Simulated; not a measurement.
Take LiTaO$_{3}$ (space group R3c, No. 161) as the base.

```yaml
crystal:
  lattice:
    - [2.56833, 1.48282, 4.60031]
    - [-2.56833, 1.48282, 4.60031]
    - [0.00000, -2.96565, 4.60031]
  atoms:
    - { symbol: Li, position: [0.70482, 0.70482, 0.70482] }
    - { symbol: Li, position: [0.20482, 0.20482, 0.20482] }
    - { symbol: Ta, position: [0.98786, 0.98786, 0.98786] }
    - { symbol: Ta, position: [0.48786, 0.48786, 0.48786] }
    - { symbol: O, position: [0.62250, 0.87186, 0.26267] }
    - { symbol: O, position: [0.87186, 0.26267, 0.62250] }
    - { symbol: O, position: [0.26267, 0.62250, 0.87186] }
    - { symbol: O, position: [0.76267, 0.37186, 0.12250] }
    - { symbol: O, position: [0.37186, 0.12250, 0.76267] }
    - { symbol: O, position: [0.12250, 0.76267, 0.37186] }
```

Cartesian axes are those of the cell as printed.

Calculations: r2SCAN, PAW, 500 eV (no SOC).

Before the change:

The pressure is 0.00 GPa and the shortest interatomic distance is 3.610 bohr.

It is then changed as follows: uniaxial strain ε_xx = −0.55 %, all other strain components held at zero, atoms relaxed at fixed cell.

Q: How does this affect the pressure, energy relative to the base and shortest interatomic distance?

A: The pressure (mean of the normal stresses, compression positive) goes from zero to 0.71 GPa; the energy is nearly the same; the shortest interatomic distance shrinks by 0.005 bohr to 3.605 bohr.

No phonon test of stability was made.
